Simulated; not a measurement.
```yaml
crystal:
  lattice:
    - [0.00000, 2.94692, 3.12721]
    - [2.94692, 0.00000, 3.12721]
    - [2.94692, 2.94692, 0.00000]
  atoms:
    - { symbol: Zn, position: [0.00000, 0.00000, 0.00000] }
    - { symbol: Te, position: [0.25000, 0.25000, 0.25000] }
```

Computed with PBE with spin-orbit coupling, rigid bands (plane waves, PAW). Condition of this run: biaxial stress in (001) of 2.1 GPa (compression positive) (the target of the relaxation). How the cell was made: cell and atoms relaxed with PBEsol, then loaded as said.

Predict the hole conductivity mass (n e² τ/σ) at 300 K, by direction if it differs.

0.25 (x), 0.25 (y), 0.51 (z) mₑ.

Predict the electron conductivity mass (n e² τ/σ) at 300 K, by direction if it differs.

0.099 mₑ.

And the band gap?

1.08 eV at this level; semilocal functionals usually fall short of the measured gap.

Rigid bands, one relaxation time for all states, no polarons. Geometry: cell and atoms relaxed with PBEsol.
